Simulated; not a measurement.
BaBiO3, response to strain

Base system: BaBiO₃ (space group C2/m, No. 12).

```
BaBiO3
1.0
    5.29332    -3.06216     0.00000
    5.29332     3.06216     0.00000
   -3.57246     0.00000     5.04822
Ba Bi O
2 2 6
Direct
  0.75124   0.75124   0.26008
  0.24876   0.24876   0.73992
  0.00000   0.00000   0.00000
  0.50000   0.50000   0.50000
  0.78852   0.30129   0.30558
  0.21148   0.69871   0.69442
  0.69871   0.21148   0.69442
  0.30129   0.78852   0.30558
  0.74029   0.74029   0.82021
  0.25971   0.25971   0.17979
```

Cartesian axes are those of the cell as printed.

Strains are applied to the cell and any free atomic positions relax; under biaxial strain the out-of-plane vector relaxes too.

Method: PBEsol, PAW, cutoff 420 eV, no SOC.

Notes on the quantities. pressure: mean of the normal stresses, compression positive; energy relative to the base: free energy F.

```json
[
 {"case": "base", "pressure": "0.0 GPa", "energy relative to the base": "0 meV/atom", "shortest interatomic distance": "2.135 Å"},
 {"case": "biaxial strain +0.39 %, plane normal [001], relaxed out of plane", "pressure": "-0.4 GPa", "energy relative to the base": "+0.3 meV/atom", "shortest interatomic distance": "2.138 Å"},
 {"case": "biaxial strain +0.43 %, plane normal [001], relaxed out of plane", "pressure": "-0.5 GPa", "energy relative to the base": "+0.3 meV/atom", "shortest interatomic distance": "2.138 Å"},
 {"case": "uniaxial strain ε_zz = −2.61 %", "pressure": "3.4 GPa", "energy relative to the base": "+6.8 meV/atom", "shortest interatomic distance": "2.121 Å"}
]
```

A case with no gap was solved on a k-mesh chosen for an insulator, which is coarse for it. No phonon test of stability was made. The final runs are not spin-polarised.
